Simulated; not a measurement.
Worked example: self-consistent single point of Al (Fm-3m, 1 atom in the cell) in the unnamed code.

Method: PBEsol, harder PAW files (source: dft) made with PBE (plane waves; the unnamed code).

```
CELL_PARAMETERS angstrom
      0.00000     2.04976     2.04976
      2.04976     0.00000     2.04976
      2.04976     2.04976     0.00000
ATOMIC_POSITIONS crystal
  Al 0.00000 0.00000 0.00000
```

Reference input (self-consistent single point, DFT, PBEsol, plane waves, harder PAW files (source: dft) made with PBE): basis.ecutwfc = 900 eV; kpoints.mp_grid.grid = 11 11 11; hamiltonian.xc = pbesol; hamiltonian.pseudopotentials = {kind: paw, source: dft}; scf.occupations.method = fermi_dirac; scf.occupations.width = 0.136 eV. This run's input differs from it in these lines:

Unnamed-code input:
```diff
@@ -16,3 +16,3 @@
 scf:
-  occupations: { method: fermi_dirac, width: 0.136 eV }
+  occupations: { method: tetrahedron }
 output:
```

Output (repeated stretches shortened):

```
SCF iter   1: F=—  HF=-2418.136200 eV  |F-HF|=—  |Δ(HF+E_count)|=         —  Δρ=2.23e-2  dr2=8.81e-2  ethr=3.10e-3  ⟨swp⟩=6.5  Hψ=4559  notcnv=0
all-band conjugate gradients solve this SCF's bands
preconditioner: auto → none
SCF iter   2: F=—  HF=-2418.109134 eV  |F-HF|=—  |Δ(HF+E_count)|=   2.71e-2  Δρ=1.01e-2  dr2=1.67e-2  ethr=8.01e-4  ⟨swp⟩=2.2  Hψ=1239  notcnv=0  defer=15
SCF iter   3: F=—  HF=-2418.104082 eV  |F-HF|=—  |Δ(HF+E_count)|=   5.05e-3  Δρ=7.79e-4  dr2=7.81e-5  ethr=1.52e-4  ⟨swp⟩=3.1  Hψ=960  notcnv=0  defer=15
SCF iter   4: F=—  HF=-2418.104154 eV  |F-HF|=—  |Δ(HF+E_count)|=   7.27e-5  Δρ=1.16e-4  dr2=9.92e-7  ethr=7.10e-7  ⟨swp⟩=3.2  Hψ=1308  notcnv=0  defer=15
SCF iter   5: F=-2418.104153 eV  HF=-2418.104153 eV  |F-HF|=3.49e-8  |Δ(HF+E_count)|=   1.83e-6  Δρ=1.94e-5  dr2=5.55e-8  ethr=9.09e-10  ⟨swp⟩=6.8  Hψ=2098  notcnv=0
the band table was not solved further: it holds the bands as the self-consistency loop left them (on a frozen-density pass, as that pass's own solve left …
SCF 1 converged in 5 iterations: F = -2418.104153 eV  dr2 = 5.55e-8
Stability not checked (fill_not_monotonic)
Free energy (F): -2418.104153 eV
Internal energy: -2418.103888 eV  (E = F + TS)
E sigma→0 (E₀):  -2418.104153 eV
Entropy (-TS):   -0.000264 eV (-0.264 meV/atom)
Fermi energy:    9.498800 eV
--- Forces (eV/Å), atoms counted from 1 ---
  atom   1  Al    -0.00000000    -0.00000000    -0.00000000
--- Stress (GPa, compression-positive) ---
       -4.856342      -0.000000      -0.000000
       -0.000000      -4.856342      -0.000000
       -0.000000       0.000000      -4.856342
  P = ⅓ Tr σ = -4.8563 GPa (-48.563 kbar)
  The stress holds the Pulay correction. Without it, at fixed plane waves, as pw.x and ABINIT print it: P = -4.8685 GPa
```

The run converged in 5 iterations. Against the reference run the free energy goes up by 21.0 meV/atom and the printed pressure goes from -4.37 to -4.86 GPa. In a metal, whose bands are filled in part, the stress under tetrahedron occupations need not agree with the energy, so this shift in pressure may be an artefact of the method. A smearing scheme is the better choice for the stress.

The starting cell comes from a database of computed structures (which also holds hypothetical and non-ambient phases and stackings), without a prior relaxation at this level. Its lattice was rescaled by a random factor within 2.5 % of one. With a pressure of about -5 GPa the cell is away from its equilibrium volume at this level. The unnamed code's pressure includes its estimate of the finite-basis (Pulay) stress.
